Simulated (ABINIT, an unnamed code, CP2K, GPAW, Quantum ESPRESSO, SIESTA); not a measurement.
# Code comparison for Ge (Fd-3m, 2 atoms in the cell)

Self-consistent single point.

```
Ge
1.0
    0.00000     2.85445     2.85445
    2.85445     0.00000     2.85445
    2.85445     2.85445     0.00000
Ge
2
Cartesian
  2.85445   2.85445   2.85445
  4.28167   4.28167   4.28167
```

Shared settings, as the unnamed code writes them: kpoints.mp_grid.grid = 13 13 13; scf.occupations.method = fermi_dirac; scf.occupations.width = 0.05 eV. Potentials and cutoffs stand in the table.

```tsv
code	model	pressure (GPa)	cutoff
Quantum ESPRESSO	LDA (PZ), PSlibrary PAW (LDA) pseudopotentials	-2.64	30 Ry
CP2K	LDA (Pade form), GPW, DZVP-MOLOPT-SR-GTH basis, GTH-PADE potentials (GTH_POTENTIALS)	-3.88	grid 400 Ry
ABINIT	LDA (PW92), PAW (JTH v2.0 LDA PAW)	-3.55	21 Ha
GPAW	LDA (Perdew-Wang 92), GPAW PAW datasets LDA (gpaw-data 1.0.1)	-2.70	550 eV
unnamed code	LDA (PW92), PAW files made with PBE	-2.98	420 eV
SIESTA	LDA PW92, numerical atomic orbitals DZP, PseudoDojo LDA standard norm-conserving potentials (rewritten from UPF to PSML)	-1.80	grid 300 Ry
```

The spread over the programs that give each value: pressure within 2.08 GPa.

CP2K and SIESTA use small atom-centred bases, whose incompleteness enters pressures, forces and empty levels differently from a plane-wave cutoff. The unnamed code's pressure is given at a fixed set of plane waves, as the other plane-wave codes print theirs. The same LDA comes in different parametrisations, which differ slightly. In the pressure, CP2K (by 1.03) and SIESTA (by 1.04) lie more than 1 GPa from the median of the plane-wave programs.

The starting cell comes from a database of computed structures (which also holds hypothetical and non-ambient phases and stackings), without a prior relaxation at this level. Its lattice was rescaled by a random factor within 2.5 % of one.

Left out of this page: Elk and FLEUR (not drawn, or without a comparable value).

Keys are those of the unnamed code.
